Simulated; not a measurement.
# Fermi-surface data of Rh (Fm-3m)

Data:

```
Rh
1.0
    0.00000     1.88975     1.88975
    1.88975     0.00000     1.88975
    1.88975     1.88975     0.00000
Rh
1
Direct
  0.00000   0.00000   0.00000
```

The numbers are results of PBEsol, rigid bands (plane waves, PAW, scalar-relativistic), not measurements. Geometry: cell and atoms relaxed with PBEsol.

```json
{
 "density of states at the Fermi level": "1.24 states/(eV·cell), both spins",
 "bare Sommerfeld coefficient": "2.9 mJ/(mol of atoms·K²)",
 "drude_plasma_energy": "10.2 eV",
 "root-mean-square Fermi velocity": "6.6e5 m/s",
 "resistivity times τ": "4.7 ×10⁻²² Ω·m·s",
 "resistivity_times_mean_free_path": "3.3 ×10⁻¹⁶ Ω·m²"
}
```

A metal at this level (no band gap); rigid bands, thermally averaged at 300 K, both spins. Spin-orbit coupling is left out. τ is one relaxation time for all states; the product of resistivity and mean free path takes one path for all states instead.
